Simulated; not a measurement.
Consider ZnSiP$_{2}$ in the chalcopyrite structure (space group I-42d, No. 122; a = 5.4185 Å, c = 10.5397 Å). Axes: x, y, z lie along a, b, c of the conventional cell.

All numbers come from PBE (PAW, scalar-relativistic without spin-orbit coupling).

Strains are applied to the cell and any free atomic positions relax.

One change was made to it. Results:

| quantity | base | after |
|---|---|---|
| pressure (mean of the normal stresses, compression positive) | 0.00 GPa | 2.00 GPa |
| valence-band top at Γ (three highest levels, from the VBM) | 0.00, -0.13, -0.13 eV | 0.00, -0.01, -0.15 eV |
| band gap | 1.36 eV | 1.32 eV |

Problem. What was done to the base?
(A) uniaxial strain ε_xx = −0.75 %
(B) uniaxial strain ε_xx = −3.00 %
(C) uniaxial strain ε_xx = −2.25 %
(D) uniaxial strain ε_xx = −1.50 %

Solution. C, uniaxial strain ε_xx = −2.25 %. For comparison, the valence-band top at Γ in the other runs: uniaxial strain ε_xx = −3.00 % gives 0.00, -0.03, -0.18 eV; uniaxial strain ε_xx = −0.75 % gives 0.00, -0.09, -0.14 eV; uniaxial strain ε_xx = −1.50 % gives 0.00, -0.05, -0.14 eV.

Stability against distortions was not tested.
